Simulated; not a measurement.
Take ZnO in the wurtzite structure (space group P6_3mc, No. 186; a = 3.235 Å, c = 5.211 Å) as the base.

Calculations: r2SCAN/PAW, no spin-orbit coupling, earlier PAW set.

For the base:

- Gap between the host's bands: 1.23 eV
- Gap character: direct at Γ

Now apply this change: 0.331 holes added to each cell, a density of 7.0×10^21 cm⁻³, with a uniform compensating background at fixed cell and a 300 K Fermi–Dirac width.

Problem. How does this affect the gap between the host's bands?

Solution. The gap between the host's bands grows by 0.28 eV, from 1.23 eV to 1.51 eV.

Problem. What does the calculation give for the Fermi level from band edge after the change?

Solution. The Fermi level relative to the doped band's edge (positive inside the band; to 0.05 eV) amounts to +0.35 eV.

Problem. How does this affect the gap character?

Solution. The gap character is still direct at Γ.

Charged cell with a jellium background: band edges are those of the host's band count, energies are not comparable with the neutral cell, and many-body gap narrowing is missing. No phonon test of stability was made.
